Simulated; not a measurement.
**Pressure series in Co3W**

The reference is Co$_{3}$W (space group P6_3/mmc, No. 194; weakly magnetic (sensitive to the mesh)).

```xyz
8
Lattice="5.0456 0.0000 0.0000 -2.5228 4.3697 0.0000 0.0000 0.0000 4.0446" Properties=species:S:1:pos:R:3 pbc="T T T"
Co     2.5228     2.9564     1.0111
Co     0.0000     1.4133     3.0334
Co    -1.2989     3.6630     3.0334
Co     3.8217     0.7066     1.0111
Co     1.2239     0.7066     1.0111
Co     1.2989     3.6630     3.0334
W      0.0000     2.9131     1.0111
W      2.5228     1.4566     3.0334
```

Cell and atoms are relaxed at each pressure.

Calculations: Kohn–Sham DFT with the PBEsol functional, run with PAW and 420 eV plane waves, scalar-relativistic without spin-orbit coupling.

```
change            largest site moment  shortest interatomic distance
----------------  -------------------  -----------------------------
base                          0.29 μB                        2.448 Å
pressure 0.3 GPa              0.29 μB                        2.447 Å
pressure 0.7 GPa              0.29 μB                        2.446 Å
pressure 1.5 GPa              0.28 μB                            ___
pressure 3 GPa                0.27 μB                            ___
pressure 5 GPa                0.26 μB                        2.433 Å
```

Problem. Fill in the withheld entries from the trend.

Solution. 
- pressure 1.5 GPa, shortest interatomic distance: 2.444 Å
- pressure 3 GPa, shortest interatomic distance: 2.440 Å

Other magnetic orders, which the real material may have, were not ruled out. Load acts through the strain it causes; cell and atoms are relaxed under it. Whether these cells are dynamically stable was not tested. No other phases were tried under pressure. Seeded moments were not kept for the base.
